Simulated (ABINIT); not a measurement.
**One base run on Y (P6_3/mmc, 2 atoms in the cell) and variants with one or two settings moved**

```xyz
2
Lattice="3.6426 0.0000 0.0000 -1.8213 3.1546 0.0000 0.0000 0.0000 5.8792" Properties=species:S:1:pos:R:3 pbc="T T T"
Y      0.0000     2.1030     1.4698
Y      1.8213     1.0515     4.4094
```
Moments meant for the start (each program seeds them in its own way; μB, in the order of the atoms Y Y): 1.0 1.0.

Base run A: ABINIT 10.0.3 with PBEsol, norm-conserving pseudopotentials (PseudoDojo nc-sr-04 PBEsol standard), self-consistent single point.

Its settings: pseudos = [Y.upf]; ecut = 36 Ha; ixc = -116133; nsppol = 2; occopt = 7; tsmear = 0.00734986 Ha; ngkpt = 6 6 3; nshiftk = 1; shiftk = 0.5 0.5 0.5; potentials = PseudoDojo nc-sr-04 PBEsol standard; nband = 17; kptopt = 1; nstep = 80; tolvrs = 1e-12.

The starting cell comes from a database of computed structures (which also holds hypothetical and non-ambient phases and stackings), without a prior relaxation at this level. The starting moments vanished: the run ended non-magnetic. Without a gap this mesh is coarse (it stands for a supercell whose shortest vector is 18 Å).

ΔF is the free energy per atom less that of run A. A dash stands where there is no value to compare (another energy zero or no entropy term, no result, no spin, no clean gap, or a mesh too coarse for one). Total energies depend on the potentials, the functional and any Hubbard or dispersion term, so they are compared only between runs that share all of them.

Runs B sample the zone with one or two k-points, far too few for so small a cell.

| run | change | ΔF (meV/atom) | pressure (GPa) | size of the net moment (μB/atom) | k-points |
|---|---|---|---|---|---|
| A | base | 0.00 | -2.69 | 0.00 | 24 |
| B | ngkpt: 6 6 3 → 1 1 1 | 144.7 | -13.74 | 1.00 | 1 |
| C | boxcutmin: default → 2.8284 | 0.00 | -2.69 | 0.00 | 24 |
| D | occopt: 7 → 3 | -97.1 | -2.42 | 0.00 | 24 |
| E | nband: 17 → 28 | 0.00 | -2.69 | 0.00 | 24 |
| F | ecut: 36 Ha → 63 Ha | -0.58 | -2.67 | 0.00 | 24 |
| G | ixc: -116133 → -106131; potentials: PseudoDojo nc-sr-04 PBEsol standard → PseudoDojo nc-sr-05 PBE standard [BLYP] | – | 0.14 | 0.00 | 24 |
| H | nnsclo: default → 2 | 0.00 | -2.69 | 0.00 | 24 |
| I | iscf: default → 3 | 0.00 | -2.69 | 0.00 | 24 |
| J | boxcutmin: default → 2.5 | 0.00 | -2.69 | 0.00 | 24 |
| K | tolvrs: 1e-12 → default; toldfe: default → 1e-07 Ha | 0.00 | -2.69 | 0.00 | 24 |

Run K against A: The free energy stays essentially unchanged (within 1 meV/atom) and the pressure stays at -2.69 GPa.

Run D against A: The free energy drops by 97.1 meV/atom and the pressure goes from -2.69 to -2.42 GPa.

Run G against A: The pressure goes from -2.69 to 0.14 GPa.
